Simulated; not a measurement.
Convergence test for BaSrBi3 (Pnna, 20 atoms in the cell)

```xyz
20
Lattice="15.7409 0.0000 0.0000 0.0000 7.0121 0.0000 0.0000 0.0000 6.8480" Properties=species:S:1:pos:R:3 pbc="T T T"
Ba    11.8057     3.5061     3.7577
Ba     3.9352     3.5061     3.0903
Ba    11.8057     0.0000     6.5143
Ba     3.9352     0.0000     0.3337
Sr     0.0112     5.2591     5.1360
Sr    15.7297     1.7530     1.7120
Sr     7.8593     1.7530     5.1360
Sr     7.8816     5.2591     1.7120
Bi     8.8772     5.2591     5.1360
Bi     6.8637     1.7530     1.7120
Bi    14.7341     1.7530     5.1360
Bi     1.0068     5.2591     1.7120
Bi    13.3442     3.8716     0.4519
Bi     2.3967     3.1405     6.3961
Bi    10.2672     3.1405     0.4519
Bi     5.4737     3.8716     6.3961
Bi    13.3442     6.6466     2.9721
Bi     2.3967     0.3655     3.8759
Bi    10.2672     0.3655     2.9721
Bi     5.4737     6.6466     3.8759
```

Method of the run: LDA (PW92), default PAW files made with PBE (plane waves).

The starting cell comes from a database of computed structures (which also holds hypothetical and non-ambient phases and stackings), without a prior relaxation at this level. The program's pressure includes its estimate of the finite-basis (Pulay) stress.

Held fixed: kpoints.mp_grid.grid = 2 3 3; hamiltonian.xc = lda; hamiltonian.pseudopotentials = {kind: paw} (the program's default PAW files); scf.occupations.method = fermi_dirac; scf.occupations.width = 0.1 eV.

ΔF is the free energy per atom less that of the last row (840 eV).

The first pressure column holds the program's estimate of the finite-basis (Pulay) stress, which hides part of the cutoff error; the other is without it.

```
basis.ecutwfc  ΔF (meV/atom)  pressure (GPa)  largest force (eV/Å)  pressure at a fixed set of plane waves (GPa)  plane waves  iterations
-------------  -------------  --------------  --------------------  --------------------------------------------  -----------  ----------
170 eV               18900.5           -1.99                 0.689                                       -366.80         3841          10
210 eV                3710.0           -2.51                 0.214                                        -93.43         5221           9
250 eV                 669.3           -2.71                 0.054                                        -23.75         6779           9
295 eV            (withheld)           -2.79                 0.054                                         -6.16         8685           8
335 eV            (withheld)           -2.83                 0.044                                         -3.27        10519           8
380 eV                  1.25           -2.83                 0.042                                         -2.85        12701           8
420 eV                  0.79           -2.83                 0.042                                         -2.84        14741           8
485 eV                  0.26           -2.83                 0.042                                         -2.83        18357           8
545 eV                  0.18           -2.83                 0.042                                         -2.83        21831           8
630 eV                  0.09           -2.83                 0.042                                         -2.83        27129           8
735 eV                  0.06           -2.83                 0.042                                         -2.83        34193           8
840 eV                  0.00           -2.83                 0.042                                         -2.83        41803           8
```

**Question.** What belongs in the gaps?

**Answer.** 
- 295 eV, ΔF (meV/atom): 77.3
- 335 eV, ΔF (meV/atom): 8.1

Keys are those of the program.
